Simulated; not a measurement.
A junction of SrTiO3 and SrHfO3 (cubic perovskite type) with the (001) plane, the lattice of KTaO3, like interfaces with one more closing plane of SrTiO3 has a valence offset of -0.15 eV and a conduction offset of +1.97 eV (SrHfO3 less SrTiO3; cell Sr8O24Ti5Hf3).

Plane-wave PAW runs of the program at 420 eV without spin–orbit coupling: superlattices relaxed at PBE give the line-up of the potential, and HSE06 the edges of the strained bulks, on coarser meshes and at the points of PBE's edges. Conduction edges are the lowest valleys, and lattices are PBE's, which mostly lie over measured ones. Materials are held in the type named, stable or not, and perovskites are untilted by symmetry, tetragonal where strained, and their bulks are held non-polar, though stretched SrTiO3 tends to turn polar.

The pair is picked from cases where an offset moves by 0.05 eV or more; larger jumps than 0.2 eV per 1 % of strain, or 0.6 eV, are left out as doubtful line-ups.

How do they change on going to the lattice of SrTiO3, all else kept?

The valence offset moves by +0.07 eV to -0.08 eV, and the conduction offset moves by -0.08 eV to +1.89 eV.
